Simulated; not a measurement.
For TiS2 (P-3m1, No. 164, 9 atoms in the cell; start mp-2156), LDA (PAW) gives:

| Item | Value |
|---|---|
| lattice parameter a | 3.315 Å |
| lattice parameter c | 16.320 Å (three layers) |
| cohesive energy | 6.13 eV/atom |

**Question.** What does PBE (PAW) give for the same quantities?

**Answer.** 
- lattice constant a: 3.415 Å (grows by 3.0 %)
- lattice parameter c: 19.702 Å (three layers; goes up: both levels lack the dispersion forces that hold the layers together, but LDA's overbinding partly stands in for them, and PBE has no such help)
- cohesive energy: 5.10 eV/atom (falls by 1.03 eV/atom)

Changes are worked out from the printed values. The cohesive energies are against spin-polarised free atoms. The Ti atom ended at a moment of 4.0 μB in PBE and, with fractional occupations, 3.3 μB in LDA, whereas the real atom's ground state is a triplet (3d² 4s²).

Unless a cell is named, each level is at its own relaxed cell (LDA 17.26, PBE 22.11 Å³/atom).

Caveats: the relaxation could not lower the start's symmetry, so the cell can be a saddle point above a distorted one (LDA, PBE). The program's density-functional and Hartree–Fock values are scalar-relativistic unless marked +SOC, with PAW data made under PBE.

A start named mp-… is a Materials Project structure, which need not be a measured phase.
